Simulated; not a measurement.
Start from Ag$_{3}$SI (space group R3, No. 146; a = 6.807 Å, c = 8.280 Å (hexagonal axes)). Axes: x lies along a and z along c of the hexagonal cell.

The change: a pure shear with ε_yz = ε_zy = -0.0088; the atoms relax in the strained cell.

Levels (PAW): PBEsol (420 eV, spin-orbit coupling left out); HSE06 (420 eV, no spin-orbit coupling).

The geometry is relaxed with PBEsol.

PBEsol lowest conduction level above the VBM at special points: Γ 0.51 eV; T₂ 1.74 eV; U₂ 1.77 eV

With HSE06 at the same geometry, the lowest conduction level above the VBM at special points changes from Γ 0.51 eV; T₂ 1.74 eV; U₂ 1.77 eV to Γ 1.50 eV; T₂ 2.85 eV; U₂ 2.88 eV.

Single points use the geometry relaxed with PBEsol. HSE06 was sampled on its mesh, a few special points and the semilocal edge points, so its gap is an upper bound. The levels and masses belong to the bands next to the band gap. Stability against distortions was not tested. Labels are those of the standard path for the cell's own space group.
